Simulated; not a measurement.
# GaSb/InAs zinc blende (001) superlattice Ga6In6As5Sb7 on InP, with like interfaces

A (001) superlattice of 6 double layers of GaSb and 6 of InAs (both in the zinc blende type), in-plane lattice that of InP; the last plane of InAs is replaced by that of GaSb, so both interfaces are alike; the cell holds Ga6Sb7In6As5. Offsets are the edge of InAs less that of GaSb.

Methods: PBE (plane waves to 420 eV, PAW); HSE06 (plane waves to 420 eV, PAW); HSE06 with spin-orbit coupling (plane waves to 420 eV, PAW). Geometries and values that name no level are of the first. Values not marked SOC have no spin–orbit coupling. Its k-point mesh 7×7×1, Fermi–Dirac width 0.01 eV. HSE06 ran on meshes of its own (4×4×1, 5×5×3, 4×4×3); its edges and gaps are taken over the mesh and over extra points off it, mostly where PBE has its edges.

- period: 38.96 Å
- in-plane lattice vector: 4.215 Å
- strain of bulk GaSb held on this lattice, in plane and along the normal: -4.09 %, then +3.34 %
- strain of bulk InAs held on this lattice, in plane and along the normal: -3.66 %, then +3.74 %
- PBE gap of the superlattice over the mesh and listed points off it: under 0.05 eV
- HSE06 gap of the superlattice over the mesh and listed points off it: under 0.05 eV
- HSE06+SOC gap of the superlattice over the mesh and listed points off it: under 0.05 eV
- valence offset with the HSE06 line-up: -0.54 eV
- conduction offset with the HSE06 line-up: -0.99 eV
- valence offset (HSE06+SOC): -0.44 eV
- conduction offset (HSE06+SOC): -0.77 eV
- alignment (HSE06+SOC): type III (broken gap)

```xyz
24
Lattice="4.2147 0.0000 0.0000 0.0000 4.2147 0.0000 0.0000 0.0000 38.9596" Properties=species:S:1:pos:R:3 pbc="T T T"
Ga     0.0000     0.0000     1.7509
Sb     2.1074     0.0000     3.3602
Ga     2.1074     2.1074     4.9634
Sb     0.0000     2.1074     6.5687
Ga     0.0000     0.0000     8.1719
Sb     2.1074     0.0000     9.7756
Ga     2.1074     2.1074    11.3793
Sb     0.0000     2.1074    12.9825
Ga     0.0000     0.0000    14.5878
Sb     2.1074     0.0000    16.1910
Ga     2.1074     2.1074    17.8003
Sb     0.0000     2.1074    19.3878
In     0.0000     0.0000    21.2335
As     2.1074     0.0000    22.8310
In     2.1074     2.1074    24.4420
As     0.0000     2.1074    26.0455
In     0.0000     0.0000    27.6513
As     2.1074     0.0000    29.2554
In     2.1074     2.1074    30.8595
As     0.0000     2.1074    32.4653
In     0.0000     0.0000    34.0688
As     2.1074     0.0000    35.6798
In     2.1074     2.1074    37.2773
Sb     0.0000     2.1074     0.1634
```
